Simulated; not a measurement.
Consider TiC in the rock salt structure (space group Fm-3m, No. 225; a = 4.293 Å; relaxed with 0.1 eV smearing). Axes: x, y, z lie along the cube axes.

All numbers come from DFT with PBEsol, PAW potentials and a 420 eV plane-wave cutoff, no SOC.

One change was made to it. Results:

```csv
quantity,base,after
"stress (xx, yy, zz, yz, xz, xy; compression positive)",–,"(2.2, 2.2, 10.6, 0.0, 0.0, 0.0) GPa"
shortest interatomic distance,2.147 Å,2.110 Å
space group,Fm-3m (No. 225),I4/mmm (No. 139)
energy relative to the base (free energy F),0 meV/atom,+5.5 meV/atom
```

Problem. Which change produced these results?
A. isotropic strain +5.04 %
B. biaxial strain +0.21 %, plane normal [001]
C. uniaxial strain ε_zz = −1.73 %

Solution. C, uniaxial strain ε_zz = −1.73 %. For comparison, the energy relative to the base in the other runs: isotropic strain +5.04 % gives +163 meV/atom; biaxial strain +0.21 %, plane normal [001] gives +0.2 meV/atom.

Each relaxation kept the symmetry of its starting cell; stability was not tested. The cell may lie outside the range where this phase exists. No spin polarisation for TiC.
